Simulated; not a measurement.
A computed series for CaFe2As2: element substitutions

The reference is CaFe2As2 (space group I4/mmm, No. 139; a = 3.930 Å, c = 10.191 Å; non-magnetic; a cell from a computed database, its experimental status unchecked).

Each row replaces one element on all its sites; cell and atoms are relaxed.

Level of theory: PBEsol (PAW, no spin-orbit coupling).

```tsv
case	lattice parameter a	c/a ratio
base	7.426 bohr	2.593
As → Sb	7.979 bohr	2.666
As → Sn	7.653 bohr	2.991
Fe → Pd	___	___
```

What belongs in the blanks?


- Fe → Pd, lattice parameter a: 8.086 bohr
- Fe → Pd, c/a ratio: 2.366

Other magnetic orders, which the real material may have, were not ruled out. Stability against distortions was not tested. As relaxed here, CaFe2Sb2 and CaFe2Sn2 are hypothetical phases, not in the database extracts checked. For CaPd2As2 in this form, whether it has been made was not checked. Starting moments died away, wholly or in part, for the base; another magnetic solution may exist. The base started in Fmmm and relaxed to I4/mmm at this level. Spin-polarised in the final run: CaFe2Sb2 and CaFe2Sn2; the other runs are not.
